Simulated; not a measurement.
Pressure series in Li2O2

The reference is Li$_{2}$O$_{2}$ (space group P6_3/mmc, No. 194; a = 3.161 Å, c = 7.690 Å; with O–O pairs, as in a peroxide).

Cell and atoms are relaxed at each pressure.

Levels (PAW): PBE (420 eV, no spin-orbit coupling); PBEsol (420 eV, scalar-relativistic without spin-orbit coupling).

The base cell above is that of PBE; each level relaxes its own structures.

```json
[
 {"case": "pressure −2 GPa", "lattice parameter a, PBE": "3.190 Å", "lattice parameter a, PBEsol": "3.150 Å"},
 {"case": "pressure −1 GPa", "lattice parameter a, PBE": "3.175 Å", "lattice parameter a, PBEsol": "3.136 Å"},
 {"case": "pressure 0.3 GPa", "lattice parameter a, PBE": "3.157 Å", "lattice parameter a, PBEsol": "3.119 Å"},
 {"case": "pressure 0.7 GPa", "lattice parameter a, PBE": "3.152 Å", "lattice parameter a, PBEsol": "3.114 Å"},
 {"case": "pressure 1.5 GPa", "lattice parameter a, PBE": "3.141 Å", "lattice parameter a, PBEsol": "3.105 Å"},
 {"case": "pressure 3 GPa", "lattice parameter a, PBE": "3.123 Å", "lattice parameter a, PBEsol": "3.088 Å"},
 {"case": "pressure 5 GPa", "lattice parameter a, PBE": "3.101 Å", "lattice parameter a, PBEsol": "3.067 Å"},
 {"case": "pressure 7.5 GPa", "lattice parameter a, PBE": "3.076 Å", "lattice parameter a, PBEsol": "3.043 Å"},
 {"case": "pressure 10 GPa", "lattice parameter a, PBE": "3.053 Å", "lattice parameter a, PBEsol": "3.022 Å"}
]
```

PBE lies above PBEsol in every row, by 0.031 Å to 0.040 Å. They put the cases in the same order.

Load acts through the strain it causes; cell and atoms are relaxed under it. Whether these cells are dynamically stable was not tested. Competing high-pressure phases were not computed.
